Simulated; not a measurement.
## Converging shifted k-point meshes: GaP (R3m, 2 atoms in the cell)

```
GaP
1.0
    0.00000     2.73318     2.73318
    2.73318     0.00000     2.73318
    2.73318     2.73318     0.00000
Ga P
1 1
Direct
  0.00528   0.00528   0.00528
  0.25000   0.25000   0.25000
```

Computed with PBE (plane waves, PAW).

Base settings: basis.ecutwfc = 420 eV; kpoints.mp_grid.grid = 8 8 8; hamiltonian.xc = pbe; hamiltonian.pseudopotentials = {kind: paw} (the program's default PAW files); scf.occupations.method = fermi_dirac; scf.occupations.width = 0.02 eV.

In this ladder: kpoints.mp_grid.shift = 0.5 0.5 0.5.

Shifted meshes do not hold Γ, so a gap read on them misses any band edge there.

Only quantities that move along the ladder and can be compared are tabulated.

The count of work is k-points × plane waves × bands × iterations; it is no time. 

The starting cell has typed, rounded lattice constants, without a prior relaxation at this level. Its lattice was rescaled by up to half a per cent. One atom was moved a little off its site on purpose. The program's pressure includes its estimate of the finite-basis (Pulay) stress.

| kpoints.mp_grid.grid | free energy less the last step's (meV/atom) | pressure (GPa) | largest difference of a force vector from the last step's (eV/Å) | gap on the mesh (eV) | count of work / last |
|---|---|---|---|---|---|
| 2 2 2 | 54.50 | 2.21 | 0.595 | 2.748 | 0.0020 |
| 3 3 3 | 4.24 | 1.87 | 0.126 | 2.026 | 0.0052 |
| 4 4 4 | 0.37 | 1.84 | 0.030 | 2.023 | 0.0087 |
| 5 5 5 | 0.06 | 1.85 | 0.006 | 1.821 | 0.016 |
| 6 6 6 | 0.04 | 1.85 | 0.000 | 1.835 | 0.024 |
| 7 7 7 | 0.04 | 1.85 | 0.001 | 1.749 | 0.038 |
| 8 8 8 | 0.02 | 1.85 | 0.001 | 1.752 | 0.052 |
| 9 9 9 | 0.02 | 1.85 | 0.001 | 1.712 | 0.074 |
| 10 10 10 | 0.01 | 1.85 | 0.000 | 1.665 | 0.095 |
| 11 11 11 | 0.01 | 1.85 | 0.000 | 1.650 | 0.13 |
| 12 12 12 | 0.00 | 1.85 | 0.000 | 1.621 | 0.16 |
| 13 13 13 | 0.00 | 1.85 | 0.000 | 1.613 | 0.20 |
| 15 15 15 | 0.00 | 1.85 | 0.000 | 1.582 | 0.30 |
| 17 17 17 | 0.00 | 1.85 | 0.000 | 1.564 | 0.42 |
| 18 18 18 | 0.00 | 1.85 | 0.000 | 1.565 | 0.49 |
| 20 20 20 | 0.00 | 1.85 | 0.000 | 1.552 | 0.67 |
| 23 23 23 | 0.00 | 1.85 | 0.000 | 1.544 | 1.0 |

Coarsest kpoints.mp_grid.grid that holds the free energy within 1 meV/atom of the last step, with all finer ones: 4 4 4, at 0.0087 of the last step's count of work; the step before is off by 4.2 meV/atom.

Coarsest kpoints.mp_grid.grid that holds the forces within 0.01 eV/Å of the last step, with all finer ones: 5 5 5, at 0.016 of the last step's count of work; the step before is off by 0.030 eV/Å.

The gap on the mesh jumps up and down from mesh to mesh; it is no smooth measure of convergence.

Keys are those of the program.
